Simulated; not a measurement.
A periodic model of liquid or glassy (it is in mid-quench) Si$_{72}$: The frame is taken from the quench, at a set temperature of 855 K (mean kinetic temperature of the ramp that ends there 954 K), run with the CHGNet potential and a short-range wall. The volume is set by the preparation, not predicted. It is a model cell: composition and starting density were chosen by hand, and all elements were melted together. Levels lie close to the Fermi energy in this frame, and no moments were tried. The stretch lasted under a few ps.

```yaml
crystal:
  lattice:
    - [11.28568, 0.00000, 0.00000]
    - [0.00000, 11.28568, 0.00000]
    - [0.00000, 0.00000, 11.28568]
  atoms:
    - { symbol: Si, position: [0.73759, 0.97489, 0.42249] }
    - { symbol: Si, position: [0.54207, 0.22131, 0.85084] }
    - { symbol: Si, position: [0.05718, 0.19812, 0.61282] }
    - { symbol: Si, position: [0.93137, 0.74275, 0.80632] }
    - { symbol: Si, position: [0.66192, 0.37133, 0.93059] }
    - { symbol: Si, position: [0.51738, 0.01022, 0.91325] }
    - { symbol: Si, position: [0.89176, 0.60256, 0.32333] }
    - { symbol: Si, position: [0.58871, 0.22319, 0.21824] }
    - { symbol: Si, position: [0.12320, 0.80638, 0.06892] }
    - { symbol: Si, position: [0.05459, 0.25906, 0.88828] }
    - { symbol: Si, position: [0.54931, 0.87792, 0.14794] }
    - { symbol: Si, position: [0.89243, 0.59373, 0.65195] }
    - { symbol: Si, position: [0.61623, 0.20074, 0.63278] }
    - { symbol: Si, position: [0.44663, 0.17427, 0.06034] }
    - { symbol: Si, position: [0.70249, 0.38159, 0.13303] }
    - { symbol: Si, position: [0.09946, 0.21978, 0.40229] }
    - { symbol: Si, position: [0.42008, 0.33356, 0.72179] }
    - { symbol: Si, position: [0.61118, 0.44874, 0.63939] }
    - { symbol: Si, position: [0.84376, 0.91703, 0.15534] }
    - { symbol: Si, position: [0.93064, 0.07039, 0.99724] }
    - { symbol: Si, position: [0.34982, 0.51681, 0.84479] }
    - { symbol: Si, position: [0.31300, 0.88451, 0.38255] }
    - { symbol: Si, position: [0.44436, 0.42755, 0.50467] }
    - { symbol: Si, position: [0.40894, 0.05676, 0.68698] }
    - { symbol: Si, position: [0.34777, 0.68299, 0.37605] }
    - { symbol: Si, position: [0.27997, 0.55367, 0.53305] }
    - { symbol: Si, position: [0.90469, 0.56171, 0.97194] }
    - { symbol: Si, position: [0.27102, 0.24199, 0.30391] }
    - { symbol: Si, position: [0.10652, 0.91409, 0.42304] }
    - { symbol: Si, position: [0.12937, 0.64219, 0.78012] }
    - { symbol: Si, position: [0.80320, 0.48793, 0.80326] }
    - { symbol: Si, position: [0.58240, 0.54795, 0.83277] }
    - { symbol: Si, position: [0.78584, 0.60652, 0.14912] }
    - { symbol: Si, position: [0.81145, 0.89755, 0.72987] }
    - { symbol: Si, position: [0.61095, 0.67645, 0.98551] }
    - { symbol: Si, position: [0.26970, 0.57062, 0.23304] }
    - { symbol: Si, position: [0.88377, 0.27021, 0.13977] }
    - { symbol: Si, position: [0.28389, 0.68776, 0.01510] }
    - { symbol: Si, position: [0.15436, 0.06628, 0.95295] }
    - { symbol: Si, position: [0.70145, 0.59614, 0.41353] }
    - { symbol: Si, position: [0.68341, 0.02325, 0.22463] }
    - { symbol: Si, position: [0.24064, 0.35908, 0.11872] }
    - { symbol: Si, position: [0.79915, 0.27580, 0.73752] }
    - { symbol: Si, position: [0.89514, 0.21854, 0.32581] }
    - { symbol: Si, position: [0.31611, 0.89035, 0.79899] }
    - { symbol: Si, position: [0.34885, 0.30527, 0.93922] }
    - { symbol: Si, position: [0.82808, 0.78495, 0.39236] }
    - { symbol: Si, position: [0.90733, 0.07841, 0.78263] }
    - { symbol: Si, position: [0.99000, 0.99984, 0.60331] }
    - { symbol: Si, position: [0.92914, 0.37705, 0.59999] }
    - { symbol: Si, position: [0.45437, 0.81027, 0.93189] }
    - { symbol: Si, position: [0.33889, 0.91453, 0.17615] }
    - { symbol: Si, position: [0.56889, 0.88403, 0.52324] }
    - { symbol: Si, position: [0.14582, 0.44990, 0.66318] }
    - { symbol: Si, position: [0.27306, 0.09819, 0.13048] }
    - { symbol: Si, position: [0.75257, 0.72944, 0.57669] }
    - { symbol: Si, position: [0.97859, 0.79475, 0.56111] }
    - { symbol: Si, position: [0.11583, 0.88468, 0.86596] }
    - { symbol: Si, position: [0.54962, 0.74396, 0.35041] }
    - { symbol: Si, position: [0.96276, 0.02470, 0.29348] }
    - { symbol: Si, position: [0.94004, 0.40555, 0.39930] }
    - { symbol: Si, position: [0.01255, 0.80920, 0.26120] }
    - { symbol: Si, position: [0.16857, 0.42325, 0.37867] }
    - { symbol: Si, position: [0.60078, 0.00205, 0.69690] }
    - { symbol: Si, position: [0.42453, 0.04031, 0.46539] }
    - { symbol: Si, position: [0.22615, 0.19600, 0.77577] }
    - { symbol: Si, position: [0.03050, 0.40504, 0.05727] }
    - { symbol: Si, position: [0.56510, 0.75952, 0.70811] }
    - { symbol: Si, position: [0.06263, 0.60678, 0.16623] }
    - { symbol: Si, position: [0.35772, 0.67653, 0.68886] }
    - { symbol: Si, position: [0.80813, 0.74970, 0.98567] }
    - { symbol: Si, position: [0.46718, 0.24308, 0.37727] }
```

Calculation: PBE, scalar-relativistic without spin-orbit coupling (plane waves to 420 eV, PAW). Sampling: one k-point at (1/4, 1/4, 1/4); Fermi-Dirac width 0.1 eV; no spin polarisation. One k-point is coarse where levels lie close to the Fermi energy, as here: forces can move by some tenths of an eV/Å on a denser mesh.

Question: What static pressure (without the ions' kinetic part) does the frame have on this sampling and cutoff?

Answer: -1.70 GPa

Question: Give the DFT forces beside those of the CHGNet potential, and the mean absolute difference of the components.

Answer: 
```
atom     Fx     Fy     Fz  Fx CHGNet  Fy CHGNet  Fz CHGNet
----  -----  -----  -----  ---------  ---------  ---------
Si1    0.32   0.21  -0.11       0.04       0.10       0.02
Si2    0.63  -0.34  -0.48       0.12      -0.14       0.07
Si3    0.70   0.05  -0.06       0.73       0.29       0.12
Si4    1.01   0.05   0.41       0.56      -0.03       0.41
Si5   -0.15   0.24  -0.29       0.18       0.14      -0.28
Si6    0.28   0.88   0.13       0.11       0.40       0.02
Si7    0.98  -0.80  -0.20       0.91      -1.22      -0.32
Si8    0.49  -0.48  -1.42       0.15      -0.45      -1.02
Si9    0.00   0.30   0.25      -0.05       0.01       0.20
Si10  -0.53  -0.07   0.20      -0.22      -0.06       0.18
Si11  -0.33  -0.84   0.42      -0.37      -0.61       0.64
Si12   0.74   0.11  -0.20       0.48      -0.09      -0.07
Si13   0.39   1.09   0.15       0.44       0.80       0.39
Si14   1.43  -0.90   0.22       1.14      -0.47       0.00
Si15   0.76   0.53   0.02       0.45       0.14       0.03
Si16  -0.86  -0.83   0.88      -0.90      -0.50       0.66
Si17  -0.59   0.51  -1.04      -0.29       0.42      -0.69
Si18   0.23  -0.42  -0.41      -0.22      -0.22      -0.34
Si19   1.01  -0.51  -1.62       0.81      -0.25      -1.35
Si20   0.29   0.74   0.65       0.19       0.52       0.68
Si21   0.10   0.29   0.17       0.25       0.23      -0.08
Si22  -0.88   0.76  -0.34      -0.77       0.43      -0.20
Si23   0.32  -0.80   0.40       0.48      -0.83       0.30
Si24  -2.30   0.25  -0.12      -1.74       0.04      -0.12
Si25   0.70   0.25   1.10       0.65       0.43       0.79
Si26   0.04  -0.19  -0.43       0.16      -0.12      -0.33
Si27   0.82  -0.62   0.32       0.49      -0.17       0.24
Si28   0.29  -0.27  -1.67       0.66       0.17      -1.19
Si29  -0.44   0.21  -0.30      -0.27       0.09      -0.12
Si30   0.36  -0.56  -0.17       0.21      -0.26       0.08
Si31  -0.85  -0.53   0.67      -0.50      -0.56       0.47
Si32  -0.50  -1.04  -0.50      -0.32      -0.62      -0.57
Si33  -1.30  -1.13  -1.13      -0.59      -0.89      -0.70
Si34  -0.81   0.06  -0.76      -0.36       0.21      -0.53
Si35   0.47   1.01   1.08       0.04       0.73       0.45
Si36  -1.40  -1.10  -2.34      -1.06      -0.98      -1.65
Si37   0.29   0.29  -2.71       0.27       0.20      -2.33
Si38   0.91  -1.03   0.09       0.54      -0.51       0.13
Si39  -0.46   1.16   0.65      -0.39       1.02       0.32
Si40  -1.01   0.21   0.38      -0.80       0.41       0.06
Si41  -1.11   0.44   0.22      -0.82       0.33       0.22
Si42  -0.21   0.63   0.55      -0.27       0.41       0.37
Si43  -0.26  -0.55  -0.13      -0.14      -0.18      -0.03
Si44  -0.02  -0.48   1.46       0.21      -0.46       1.21
Si45  -0.14  -0.15  -1.17       0.28      -0.43      -0.94
Si46  -1.03   1.03  -0.74      -0.53       0.60      -0.46
Si47   0.17   1.02  -0.20       0.27       1.08      -0.05
Si48  -0.28   1.18   1.17      -0.38       0.80       0.30
Si49   0.06   0.07  -0.19      -0.20       0.23       0.16
Si50   0.78   0.19   0.90       0.56       0.13       0.81
Si51   0.02  -0.57   0.57      -0.12      -0.25       0.48
Si52  -0.11  -1.20   0.03       0.26      -0.81       0.08
Si53  -0.21  -0.28  -1.20      -0.14       0.07      -0.74
Si54  -0.38   0.15   0.75      -0.57       0.10       0.27
Si55  -1.08   0.56  -0.14      -0.83       0.36      -0.02
Si56  -1.03  -0.07   1.49      -0.61      -0.25       0.93
Si57   0.23  -0.51   0.12       0.12      -0.33      -0.21
Si58  -0.70  -0.48  -0.28      -0.36      -0.71      -0.05
Si59   0.54   0.28  -0.24       0.23       0.06      -0.35
Si60   0.62   0.11   0.92       0.49       0.12       0.43
Si61   0.99   0.40  -0.61       0.69       0.71      -0.29
Si62   0.01  -0.48  -0.66      -0.07      -0.23      -0.40
Si63  -0.22   1.25  -0.03      -0.30       0.41      -0.04
Si64   1.91  -0.68   1.53       1.34      -0.66       0.87
Si65   0.24   0.17   0.82       0.25       0.22       0.55
Si66   0.48   0.24  -0.16       0.08       0.01       0.02
Si67   0.30  -0.48   0.19       0.19      -0.63       0.10
Si68  -0.02  -0.27   0.06      -0.04      -0.17      -0.10
Si69   0.50   0.26   0.06       0.27       0.24       0.00
Si70  -0.11   0.35   0.84      -0.16       0.56       0.66
Si71  -0.26   1.18   0.50       0.04       0.83       0.50
Si72  -0.80  -0.03   1.69      -0.98       0.06       1.35
```
(forces in eV/Å)
Mean absolute difference 0.227 eV/Å against an r.m.s. DFT component of 0.73 eV/Å.
